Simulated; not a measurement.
**SiH4 adsorbed on different surfaces**

Level of theory: PBE-D3(BJ) (plane waves to 420 eV, PAW). Energies are static, against the free molecule and the relaxed surface, one molecule a surface cell, each from one prepared geometry; negative means bound. Cells are small and meshes coarse, so shifts of a tenth of an eV are possible. Spin was allowed only where an open shell was expected (on metallic slabs mostly not); no spin-orbit coupling or Hubbard U.

```tsv
surface	adsorption energy (eV)	of which D3 dispersion (eV)
rutile SnO2(110) with three F and three H	-0.23	-0.24
rutile TiO2(110) with three F and three H	-0.26	-0.25
Si(111):Br	-0.18	-0.18
wurtzite AlN(10-10)	-0.64	-0.37
cubic HfO2(111) with three F and three H	-0.33	-0.32
beta-cristobalite SiO2(100) with geminal silanols	-0.22	-0.18
```

Q: By what factor does the residence time at 373 K on the strongest binder exceed that on the weakest, for equal prefactors?

A: Residence times go as exp(-E_ads / kT) with kT = 0.0321 eV, so the ratio is exp((0.64 - 0.18) / 0.0321) = about 10^6.2, for wurtzite AlN(10-10) over Si(111):Br.

The cubic phase is not the stable one at low temperature (that is monoclinic); the slab is cut from it, its cell and bottom layer are held, and the free layers may rumple. The cristobalite slab is an idealised model of a hydroxylated silica surface, not a relaxed bulk phase.
